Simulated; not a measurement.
A set of related cells and their band gap.

Cell A: C (Fd-3m), 10 atoms in the cell; this is a hypothetical structure, the diamond net with a C≡C unit inserted in every bond, k-point mesh 6×6×6 on the run's own vectors.
```
CELL_PARAMETERS angstrom
      0.00000     4.81636     4.81636
      4.81636     0.00000     4.81636
      4.81636     4.81636     0.00000
ATOMIC_POSITIONS crystal
  C  0.00000 0.00000 0.00000
  C  0.25000 0.25000 0.25000
  C  0.08882 0.08882 0.08882
  C  0.16118 0.16118 0.16118
  C  0.08882 0.73354 0.08882
  C  0.16118 0.51646 0.16118
  C  0.08882 0.08882 0.73354
  C  0.16118 0.16118 0.51646
  C  0.73354 0.08882 0.08882
  C  0.51646 0.16118 0.16118
```

Cell B: C (Pn-3m), 10 atoms in the cell; this is a structure built by hand that this text hasn't matched to a measured one, k-point mesh 8×8×8 on the run's own vectors.
```yaml
crystal:
  lattice:
    - [4.83625, 0.00000, 0.00000]
    - [0.00000, 4.83625, 0.00000]
    - [0.00000, 0.00000, 4.83625]
  atoms:
    - { symbol: C, position: [0.50000, 0.50000, 0.50000] }
    - { symbol: C, position: [0.00000, 0.00000, 0.00000] }
    - { symbol: C, position: [0.67783, 0.67783, 0.32217] }
    - { symbol: C, position: [0.82217, 0.82217, 0.17783] }
    - { symbol: C, position: [0.32217, 0.67783, 0.67783] }
    - { symbol: C, position: [0.17783, 0.82217, 0.82217] }
    - { symbol: C, position: [0.67783, 0.32217, 0.67783] }
    - { symbol: C, position: [0.82217, 0.17783, 0.82217] }
    - { symbol: C, position: [0.32217, 0.32217, 0.32217] }
    - { symbol: C, position: [0.17783, 0.17783, 0.17783] }
```

Computed with an electronic-structure code (plane waves, PAW), the program's default PAW set, cutoff 420 eV, 500 eV for r2SCAN. The structures are at rest with PBE; other levels are single points on them. HSE06 runs on coarser k-point meshes, its gaps mended by the PBE difference between the two meshes. Neutral cells; Fermi-Dirac smearing of at most 0.05 eV in the solids, energies taken to zero width. The lattices are those relaxed with PBE, so at other levels the solids can be strained, which adds to the spread. No structure search was made; lower ones may exist. A dispersion term ran beside these levels; it doesn't touch the electrons. Gaps are highest filled to lowest empty Kohn-Sham level on the run's k-point mesh, states of defects and surfaces included; edges off the mesh make the true gap smaller, and under 0.08 eV counts as none.

Question: Give the band gap (eV) at the level HSE06, cell by cell.

Answer: 
```tsv
system	HSE06
A	6.02
B	5.47
```

With HSE06 the value of A exceeds that of B by 0.55 eV.

Question: And at the other levels?

Answer: 
| system | PBE | r2SCAN |
|---|---|---|
| A | 4.67 (direct) | 5.01 (direct) |
| B | 4.19 (indirect) | 4.45 (indirect) |

With PBE the value of A exceeds that of B by 0.48 eV. With r2SCAN the value of A exceeds that of B by 0.56 eV.

The program is a first-principles code.
